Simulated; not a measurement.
SiO2, pressure series

The reference is SiO$_{2}$ (space group P3_221, No. 154; a = 4.949 Å, c = 5.441 Å).

Cell and atoms are relaxed at each pressure.

All numbers come from PBEsol, no SOC.

```
change             band gap   electron mass     density
-----------------  --------  --------------  ----------
base                5.72 eV  0.50 mₑ (at Γ)  2.59 g/cm³
pressure −2 GPa     5.50 eV  0.52 mₑ (at Γ)  2.39 g/cm³
pressure −1 GPa     5.64 eV  0.50 mₑ (at Γ)  2.50 g/cm³
pressure 0.9 GPa    5.79 eV  0.49 mₑ (at Γ)  2.66 g/cm³
pressure 2.1 GPa    5.87 eV  0.48 mₑ (at Γ)  2.74 g/cm³
pressure 4.5 GPa    6.01 eV  0.47 mₑ (at Γ)  2.88 g/cm³
pressure 9 GPa      6.23 eV  0.46 mₑ (at Γ)  3.09 g/cm³
pressure 22.5 GPa   6.57 eV               –  3.55 g/cm³
pressure 30 GPa     6.69 eV               –  3.76 g/cm³
```

Load acts through the strain it causes; cell and atoms are relaxed under it. Masses are band curvatures over ±0.01 Å⁻¹ around the edge. No phonon test of stability was made. No other phases were tried under pressure.
